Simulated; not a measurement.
Consider a 64-atom cell of (Mg,Zn)O started in the rock salt structure, site fractions Mg 0.875, Zn 0.125, short-range order 0.00 in the first shell of the mixed sites (0 is random, a negative value favours unlike neighbours), space group Pm at the end. Its start:

```
CELL_PARAMETERS angstrom
      8.52106     0.00000     0.00000
      0.00000     8.52116     0.00004
      0.00000     0.00004     8.52104
ATOMIC_POSITIONS crystal
  Mg 0.50016 0.00001 0.00016
  Mg 0.75000 0.25007 0.00015
  Mg 0.75000 0.99993 0.25009
  Mg 0.99984 0.00001 0.00016
  Mg 0.25000 0.25012 0.99993
  Mg 0.50009 0.49995 0.00023
  Mg 0.75000 0.74996 0.00014
  Mg 0.25000 0.99969 0.25007
  Zn 0.49954 0.24932 0.25008
  Zn 0.75000 0.50080 0.24932
  Mg 0.50011 0.00003 0.49987
  Mg 0.75000 0.25017 0.49973
  Mg 0.75000 0.00020 0.74997
  Mg 0.99991 0.49995 0.00023
  Mg 0.25000 0.74990 0.00025
  Zn 0.00046 0.24932 0.25008
  Mg 0.25000 0.50012 0.25007
  Mg 0.50010 0.74990 0.25008
  Mg 0.99989 0.00003 0.49987
  Mg 0.25000 0.25013 0.50007
  Mg 0.50020 0.49996 0.49977
  Zn 0.75000 0.75070 0.50064
  Mg 0.25000 0.00006 0.74993
  Mg 0.50018 0.25009 0.74994
  Mg 0.75000 0.49989 0.74987
  Mg 0.99990 0.74990 0.25008
  Mg 0.99980 0.49996 0.49977
  Mg 0.25000 0.74989 0.49971
  Mg 0.99982 0.25009 0.74994
  Mg 0.25000 0.49994 0.74992
  Mg 0.50006 0.74991 0.74996
  Mg 0.99994 0.74991 0.74996
  O  0.75000 0.24668 0.24966
  O  0.00313 0.50357 0.25008
  O  0.00016 0.25008 0.50323
  O  0.25000 0.24964 0.24992
  O  0.49687 0.50357 0.25008
  O  0.75000 0.75334 0.24675
  O  0.00021 0.99647 0.25016
  O  0.49984 0.25008 0.50323
  O  0.75000 0.49665 0.50299
  O  0.00299 0.74993 0.50020
  O  0.75000 0.24976 0.75027
  O  0.00002 0.50046 0.74990
  O  0.00002 0.25013 0.99674
  O  0.25000 0.75036 0.24987
  O  0.49979 0.99647 0.25016
  O  0.25000 0.49952 0.49995
  O  0.49701 0.74993 0.50020
  O  0.75000 0.00329 0.50007
  O  0.25000 0.24988 0.75010
  O  0.49998 0.50046 0.74990
  O  0.75000 0.75030 0.75318
  O  0.99989 0.99952 0.74983
  O  0.49998 0.25013 0.99674
  O  0.75000 0.49953 0.99710
  O  0.99999 0.74987 0.99982
  O  0.25000 0.00050 0.49973
  O  0.25000 0.75010 0.75014
  O  0.50011 0.99952 0.74983
  O  0.25000 0.49956 0.00007
  O  0.50001 0.74987 0.99982
  O  0.75000 0.00044 0.99999
  O  0.25000 0.00046 0.00028
```

The mixing enthalpy is taken against the end members in the rock salt type (which need not be the stable form of ZnO), relaxed in the same cell and mesh.

Calculation: PBE (plane waves to 420 eV, PAW). Spin–orbit coupling is left out; PBE gaps are too small against experiment. Its k-point mesh 2×2×2 shifted by 0.5, 0.5, 0.5, Fermi–Dirac width 0.01 eV.

### Question
Predict the alloy's volume, bond lengths, mixing enthalpy and gap.

### Answer
| Item | Value |
|---|---|
| volume per atom | 9.69 Å³ |
| Mg–O bonds | 2.129 Å on average, from 2.101 to 2.139 (168) |
| O–Zn bonds | 2.155 Å on average, from 2.129 to 2.167 (24) |
| mixing enthalpy per site of the mixed sublattice | -4 meV |
| departure of the mean lattice parameter from Vegard's line | under 0.15 %, inside the noise of the relaxations |
| PBE gap over the mesh and listed points off it | 3.42 eV |
